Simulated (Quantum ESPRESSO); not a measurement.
**Relaxation of the atoms of a (001) slab of Be (cut from a parent of space group no. 194; 6 atoms in the cell) at several settings**

```
Be
1.0
    2.30170     0.00000     0.00000
   -1.15085     1.99333     0.00000
    0.00000     0.00000    20.93520
Be
6
Cartesian
  0.00000   1.32889   7.78699
  1.15085   0.66444   6.00001
  0.00000   1.32889  11.36109
  1.15085   0.66444   9.57411
  0.00000   1.32889  14.93519
  1.15085   0.66444  13.14821
```

Base: Quantum ESPRESSO with PBE, GBRV 1.5 ultrasoft (PBE) pseudopotentials. Its settings: ecutwfc = 40 Ry; ecutrho = 200 Ry; occupations = smearing; smearing = cold; degauss = 0.0147 Ry; potentials = {Be: be_pbe_v1.4.uspp.F.UPF}; K_POINTS = automatic 22 22 1 0 0 0; conv_thr = 1e-08 Ry; mixing_beta = 0.4.

Each line gives the change from the base single point and the result:

- calculation: scf → relax; tprnfor: true → default; tstress: true → default: largest force (vector length) 0.008 eV/Å; relaxation steps 13; free energy against the base single point -0.9 meV/atom.
- atoms moved at random; calculation: scf → relax; tprnfor: true → default; tstress: true → default; conv_thr: 1e-08 Ry → 7.3e-05 Ry; forc_conv_thr: default → 0.0012 Ry/bohr: largest force (vector length) 0.033 eV/Å; relaxation steps 13; free energy against the base single point -0.8 meV/atom.

The starting cell comes from a database of computed structures (which also holds hypothetical and non-ambient phases and stackings), without a prior relaxation at this level. The slab is cut from that crystal, and its faces are unrelaxed in the base single point; both relaxations let them move, at fixed cell. Its lattice was rescaled in the plane by a random factor within 2.5 % of one.

Left out of this page: 1 run of the series stopped by limits of time or memory.
